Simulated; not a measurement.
Functionals compared on the (111) surface of silicon, H on every top atom (bottom of the slab: one H an atom), in the program (plane waves, PAW). The structure was relaxed with PBE; the other rows are single points on it. Cutoff 420 eV (500 eV for r2SCAN).

Set-up: 8 atoms, 10.1 Å thick at the start with caps and adatoms (thin: gaps and levels are the slab's own); mesh 9x9x1; 0.025 eV smearing; dipole correction on; 2 atoms held, the rest relaxed; start symmetry kept, larger cells not searched; no spin, no spin-orbit, no U. These notes are the PBE run's.

```tsv
functional	gap of the slab on its k-mesh (eV)	highest filled level below the top vacuum level (eV)
PBE	1.13	4.80
r2SCAN	[?]	[?]
```

### Question
Complete the blanks.

### Answer

- r2SCAN, gap of the slab on its k-mesh (eV): 1.34
- r2SCAN, highest filled level below the top vacuum level (eV): 4.94

The program is a quantum-chemistry and plane-wave code.
